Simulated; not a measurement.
Cell and atoms of amorphous Si₂₄O₅₁Lu₂:

```xyz
77
Lattice="10.5444 -0.1205 -0.1363 -0.1205 10.9449 -0.1054 -0.1363 -0.1054 10.0396" Properties=species:S:1:pos:R:3 pbc="T T T"
Si     6.3926     4.2532     6.3914
Si     3.1784     5.1033     9.5277
Si     8.1231     4.5485     1.0807
Si     9.6308     8.2825     5.2545
Si     6.9943     7.4435     0.6645
Si     8.2085    10.3580     6.9110
Si     4.2793     8.7413     5.8972
Si     1.7548     2.0376     4.0341
Si     4.5518     0.7777     9.3858
Si     9.2672     5.6570     6.7255
Si     5.9255     3.9407     3.2417
Si     6.3355    10.4856     4.5809
Si     1.1186     4.0196     5.8406
Si     6.8307     2.6694     9.0250
Si     9.7969     6.5512     9.7709
Si     3.5560     5.8079     6.5994
Si     4.5175     1.4477     3.5550
Si     4.6189     5.7140     1.4232
Si     9.4686     0.9790     9.0613
Si     1.5346    10.2629     5.5841
Si    -0.1081     9.8197     0.9266
Si     8.2881     9.3849     2.7366
Si     2.5349     0.5789     1.6060
Si     5.7953     9.2653     8.6057
O      6.3423     3.8442     4.8041
O      5.5712     1.9833     9.7848
O      5.6063     9.0750     4.9750
O      6.5993     2.9904     7.4295
O      0.8689     3.4113     4.2721
O      4.0480     0.9628     7.8967
O      5.5270     2.4365     2.7327
O      3.2343     1.0865     0.2165
O      7.1067    10.4257     3.1400
O      7.1448     4.5762     2.3683
O      3.3493     2.3696     4.2176
O      0.3991     5.6804     0.3443
O      5.0671    10.2516     9.6948
O      0.5254     9.0601     5.0667
O      4.6511     4.9235     2.8582
O     10.2987     8.1654     0.2238
O      9.4206     3.7440     1.4479
O      4.7132     8.9325     7.4581
O      2.2986     3.7609     9.4485
O      3.1287     6.0272     8.1784
O      3.8858     7.1698     5.7784
O      5.7588     6.8844     1.5323
O      1.7136     2.7151     6.5148
O      2.2673     5.1908     5.8024
O      7.6061     0.0148     5.7119
O      7.6928     5.2365     6.5814
O      7.6872     8.6450     1.4331
O      9.7156     9.9782     2.2316
O      9.5390    10.5293     9.7660
O      4.9358     4.9251     6.6765
O      7.2559     4.0742     9.7286
O      3.0838     6.1132     0.9338
O      8.0648     1.6834     9.4016
O      1.4640    10.2525     1.1525
O      3.7873     0.3053     2.6121
O      6.3468     7.8461     9.2570
O      1.6470     1.8499     2.2934
O      9.7247     6.6996     5.5684
O      8.9645     8.9718     6.5675
O      0.2216     2.0247     9.4956
O      1.3889     0.5588     4.5881
O      3.0568     9.6641     5.3733
O      5.3432     0.7052     4.7072
O      9.3581     0.5747     7.4874
O      9.4160     6.3924     8.1962
O      1.2949    10.7252     7.0833
O      8.3333     6.2968     0.5972
O      7.0968    10.0513     8.0510
O      8.6065     8.3947     3.9793
O      4.8745     4.8679     0.0143
O     10.2794     4.3937     6.4572
Lu     2.0231     1.5474     8.1391
Lu     0.8341     3.6802     0.8956
```

These are PBE, scalar-relativistic without spin-orbit coupling (plane waves to 420 eV, PAW) values and carry that method's errors.

A CHGNet melt-quench gave the starting glass, which DFT then relaxed. O atoms were pushed apart under 1.9 Å during the dynamics, to hinder bonds among them. The hot cell started wider than the set density and was brought back towards it in steps. It is the lowest in DFT energy of 2 quenches. It is a model cell: composition and starting density were chosen by hand, and all elements were melted together. No dispersion term was used. Its density started from a set value of 2.64 and ended at 2.64 g/cm³. The simulated quench (nominally 320 K/ps over its main leg) is rapid and tends to freeze in more defects than a deposited or slowly cooled glass has. One small periodic cell is one sample of the glass; other quenches scatter about these values. The volume was held where the preparation left it and the shape relaxed, at a PBE pressure of 0.9 GPa. Stress components on the final sampling reach 0.9 GPa.

Neighbours within Si-Si 2.60 Å, Si-O 2.00 Å, Si-Lu 3.28 Å, O-O 1.58 Å, O-Lu 2.78 Å, Lu-Lu 4.11 Å count as bonded. Two cations that share two anions don't count as bonded, nor two that share one unless they lie closer than Si-Si 2.38 Å, Si-Lu 3.19 Å, Lu-Lu 4.00 Å.

Question: Give the coordination numbers, mean bond lengths and angles.

Answer: 
```json
{
  "Mean coordination of Si by anions": "4.00 (24 with 4)",
  "Mean coordination of O": "2.10 (46 with 2, 5 with 3)",
  "Mean coordination of Lu by anions": "5.50 (1 with 5, 1 with 6)",
  "Mean Si-O bond": "1.639 Å (spread 0.043 Å, 96 counted)",
  "Mean O-Lu bond": "2.235 Å (spread 0.174 Å, 11 counted)",
  "Bond angle at Si": "mean 109.4°, spread 5.4°",
  "Bond angle at O": "mean 133.1°, spread 18.1°",
  "Bond angle at Lu": "mean 104.2°, spread 29.3°"
}
```

Question: Which O atoms depart from the most common coordination of O?

Answer: O32 has 3 (Si23 1.64 Å, Si9 1.71 Å, Lu76 2.44 Å); O43 has 3 (Si2 1.61 Å, Lu77 2.19 Å, Lu76 2.59 Å); O61 has 3 (Si23 1.70 Å, Si8 1.75 Å, Lu77 2.44 Å); O64 has 3 (Si19 1.62 Å, Lu77 2.17 Å, Lu76 2.31 Å); O71 has 3 (Si5 1.76 Å, Si3 1.83 Å, Si15 1.85 Å).

Question: List the pairs of like atoms that count as bonded by the rules above.

Answer: There are none by these rules.
